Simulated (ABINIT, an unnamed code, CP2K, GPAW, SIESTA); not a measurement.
**One structure in several programs: CaF2 (Fm-3m, 3 atoms in the cell)**

Band-structure calculation.

```yaml
crystal:
  lattice:
    - [0.00000, 2.76522, 2.76522]
    - [2.76522, 0.00000, 2.76522]
    - [2.76522, 2.76522, 0.00000]
  atoms:
    - { symbol: Ca, position: [0.00000, 0.00000, 0.00000] }
    - { symbol: F, position: [0.25000, 0.25000, 0.25000] }
    - { symbol: F, position: [0.75000, 0.75000, 0.75000] }
```

Shared settings, as the unnamed code writes them: kpoints.mp_grid.grid = 8 8 8; scf.occupations.method = fermi_dirac; scf.occupations.width = 0.01 eV. Potentials and cutoffs stand in the table.

| code | model | gap along the path (eV) | smallest direct gap (eV) | cutoff |
|---|---|---|---|---|
| GPAW | PBE, GPAW PAW datasets PBE (gpaw-data 1.0.1) | 7.07 | 7.32 | 900 eV |
| SIESTA | GGA PBE, numerical atomic orbitals DZP, PseudoDojo PBE standard norm-conserving potentials (rewritten from UPF to PSML) | 6.55 | 6.79 | grid 400 Ry |
| ABINIT | PBE, norm-conserving pseudopotentials (PseudoDojo nc-sr-05 PBE standard) | 7.11 | 7.36 | 1143 eV |
| unnamed code | PBE, default PAW files | 7.08 | 7.33 | default |
| CP2K | PBE, GPW, DZVP-MOLOPT-SR-GTH basis, GTH-PBE potentials (GTH_POTENTIALS) | 7.09 | 7.34 | grid 550 Ry |

The spread over the programs that give each value: gap along the path within 0.56 eV; smallest direct gap within 0.57 eV.

SIESTA and CP2K use small atom-centred bases, whose incompleteness enters pressures, forces and empty levels differently from a plane-wave cutoff.

In the gap along the path, SIESTA stands apart from the plane-wave programs.

The starting cell has typed, rounded lattice constants, without a prior relaxation at this level. Its lattice was rescaled by a random factor within 2.5 % of one.

Left out of this page: Quantum ESPRESSO, Elk and FLEUR (not drawn, or without a comparable value).

Keys are those of the unnamed code.
